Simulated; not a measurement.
Base system: Rb in the bcc (W type) structure (space group Im-3m, No. 229).

```
CELL_PARAMETERS angstrom
     -2.87447     2.87447     2.87447
      2.87447    -2.87447     2.87447
      2.87447     2.87447    -2.87447
ATOMIC_POSITIONS crystal
  Rb 0.00000 0.00000 0.00000
```

The other end (x = 1) is Li in the bcc (W type) structure (space group Im-3m, No. 229): 20.99 Å³/atom, gap zero.

Level of theory: r2SCAN (PAW, no SOC), earlier PAW set.

The change: a fraction x = 0.75 of the Rb sites is given to Li, ordered in a cell of 4 atoms (starting symmetry R-3m) and fully relaxed.

Tabulated Pauling electronegativity and covalent radius: Rb 0.82, 2.20 Å; Li 0.98, 1.28 Å.

Starting cell:

```
CELL_PARAMETERS angstrom
     -2.14532     2.14532     2.14532
     -2.14532    -6.43595     2.14532
      6.43595     2.14532     2.14532
ATOMIC_POSITIONS crystal
  Li 0.00000 0.00000 0.00000
  Li 0.50000 0.50000 0.00000
  Rb 0.00000 0.50000 0.50000
  Li 0.50000 0.00000 0.50000
```

Q: Predict the new mixing energy and deviation of the volume from the linear.

A: The mixing energy comes out as +0.24 eV/atom (to 0.01 eV only: unlike meshes or grids); the deviation of the volume from the linear (Vegard-type) interpolation amounts to -9.7 %.

Each cell is one ordered arrangement of few atoms, which overstates ordering effects compared with a random alloy. Stability against distortions was not tested.
